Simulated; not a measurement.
## MgCl2 (R-3m, No. 166)

Level of theory: PBE (plane waves, PAW).

Settings: plane-wave cutoff 500 eV, 12×12×12 k mesh, Fermi–Dirac smearing 0.05 eV, scalar-relativistic PAW data made under PBE.

Cell (relaxed at this level):

```cif
data_Cl2Mg
_chemical_formula_sum 'Mg1 Cl2'
_space_group_name_H-M_alt 'P 1'
_space_group_IT_number 1
_cell_length_a 7.10037
_cell_length_b 7.10037
_cell_length_c 7.10037
_cell_angle_alpha 29.997
_cell_angle_beta 29.997
_cell_angle_gamma 29.997
loop_
_space_group_symop_operation_xyz
  'x, y, z'
loop_
_atom_site_label
_atom_site_type_symbol
_atom_site_fract_x
_atom_site_fract_y
_atom_site_fract_z
_atom_site_occupancy
Mg1 Mg 0.00000 0.00000 0.00000 1
Cl1 Cl 0.26582 0.26582 0.26582 1
Cl2 Cl 0.73418 0.73418 0.73418 1
```

```
Quantity                       Result
--------  ---------------------------
band gap  5.66 eV (on the SCF k mesh)
```

Measured, for comparison: band gap 7.5 eV (temperature not stated, no zero-point or thermal correction; as tabulated in Aguado et al. (1999), arXiv:cond-mat/9901145). Computed (rounded) less measured: band gap -1.84 eV.

Note: the cell comes from a level without a dispersion term, which matters for the spacing of layers, chains or molecules; the relaxation could not lower the start's symmetry, so the cell can be a saddle point above a distorted one; the volume lies 21 % above that of the published cell; the cell has widely spaced layers and the level no dispersion term, so their spacing and the moduli can rest on weak binding.

The computed numbers hold no vibrational or temperature effects.

Cost on a shared machine: very roughly 2.9 core-minutes.
